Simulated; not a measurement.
## A computed series for V3Si: response to strain

The parent structure is V3Si in the A15 (Cr3Si type) structure (space group Pm-3n, No. 223; a = 4.701 Å). Axes: x, y, z lie along the cube axes.

Strains are applied to the cell and any free atomic positions relax; under biaxial strain the out-of-plane vector relaxes too.

The values are results of DFT with PBE, PAW potentials and a 420 eV plane-wave cutoff, scalar-relativistic without spin-orbit coupling, not measurements.

Notes on the quantities. pressure: mean of the normal stresses, compression positive; energy relative to the base: free energy F.

```tsv
variant	pressure	energy relative to the base	volume per atom
base	0.0 GPa	0 meV/atom	12.99 Å³
biaxial strain −4.65 %, plane normal [001], relaxed out of plane	12.4 GPa	+58 meV/atom	12.31 Å³
biaxial strain +1.74 %, plane normal [001], relaxed out of plane	-3.1 GPa	+6.0 meV/atom	13.22 Å³
isotropic strain +1.34 %	-7.1 GPa	+12 meV/atom	13.52 Å³
uniaxial strain ε_xx = +0.74 %	-1.4 GPa	+0.5 meV/atom	13.08 Å³
uniaxial strain ε_yy = −0.94 %	1.9 GPa	+0.9 meV/atom	12.87 Å³
uniaxial strain ε_zz = −3.67 %	8.0 GPa	+16 meV/atom	12.51 Å³
```

Without a gap, meshes like the base's 10×10×10 leave anisotropic stresses uncertain by several tenths of a GPa, and small strain energies with them. No phonon test of stability was made. Seeded moments were not kept for the base. All final runs are without spin polarisation.
